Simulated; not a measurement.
**Response to strain in KBr**

Base system: KBr in the rock salt structure (space group Fm-3m, No. 225).

```xyz
2
Lattice="0.0000 3.3527 3.3527 3.3527 0.0000 3.3527 3.3527 3.3527 0.0000" Properties=species:S:1:pos:R:3 pbc="T T T"
K      0.0000     0.0000     0.0000
Br     3.3527     3.3527     3.3527
```

Cartesian axes are those of the cell as printed.

Strains are applied to the cell and any free atomic positions relax; under biaxial strain the out-of-plane vector relaxes too.

The values are results of plane-wave PAW DFT at the PBE level (unnamed code 420 eV), without spin-orbit coupling, not measurements.

Notes on the quantities. pressure: mean of the normal stresses, compression positive.

```tsv
case	band gap	volume per atom	pressure
base	4.31 eV	37.69 Å³	0.00 GPa
biaxial strain −3.00 %, plane normal [001], relaxed out of plane	4.43 eV	35.83 Å³	0.84 GPa
biaxial strain −2.50 %, plane normal [001], relaxed out of plane	4.41 eV	36.14 Å³	0.68 GPa
biaxial strain −2.00 %, plane normal [001], relaxed out of plane	4.39 eV	36.44 Å³	0.52 GPa
biaxial strain −1.50 %, plane normal [001], relaxed out of plane	4.37 eV	36.75 Å³	0.38 GPa
biaxial strain −0.50 %, plane normal [001], relaxed out of plane	4.33 eV	37.37 Å³	0.12 GPa
biaxial strain +0.50 %, plane normal [001], relaxed out of plane	4.29 eV	38.00 Å³	-0.11 GPa
biaxial strain +1.50 %, plane normal [001], relaxed out of plane	4.25 eV	38.64 Å³	-0.30 GPa
biaxial strain +2.50 %, plane normal [001], relaxed out of plane	4.21 eV	39.27 Å³	-0.46 GPa
biaxial strain +3.00 %, plane normal [001], relaxed out of plane	4.19 eV	39.60 Å³	-0.54 GPa
```

Whether these cells are dynamically stable was not tested.
